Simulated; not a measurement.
Given:

```yaml
crystal:
  lattice:
    - [3.92616, 0.00000, 0.00000]
    - [0.00000, 3.92616, 0.00000]
    - [0.00000, 0.00000, 7.83699]
  atoms:
    - { symbol: Ba, position: [0.00000, 0.00000, 0.00000] }
    - { symbol: Ca, position: [0.00000, 0.00000, 0.50000] }
    - { symbol: Ti, position: [0.50000, 0.50000, 0.25835] }
    - { symbol: Ti, position: [0.50000, 0.50000, 0.74165] }
    - { symbol: O, position: [0.00000, 0.50000, 0.26405] }
    - { symbol: O, position: [0.00000, 0.50000, 0.73595] }
    - { symbol: O, position: [0.50000, 0.50000, 0.00000] }
    - { symbol: O, position: [0.50000, 0.50000, 0.50000] }
    - { symbol: O, position: [0.50000, 0.00000, 0.26405] }
    - { symbol: O, position: [0.50000, 0.00000, 0.73595] }
```

No spin polarisation.

Computed with r2SCAN (PAW; 500 eV plane waves; no SOC). k-mesh 9×9×5 (Γ-centred); smearing 0.05 eV (Fermi–Dirac).

Task: Predict the gap character and band gap.

Result: Gap character (in this cell's own zone, which can be folded): indirect, M → Γ
Band gap: 2.24 eV

These are small ordered cells, not random alloys; other orderings at the same x differ. No phonon test of stability was made. The final runs are not spin-polarised. The cell was made from CaTiO3 by this change: x(Ba) = 0.5, 10 atoms, P4/mmm. Many cubic perovskites are stable only at high temperature; tilts and polar distortions were not tested.
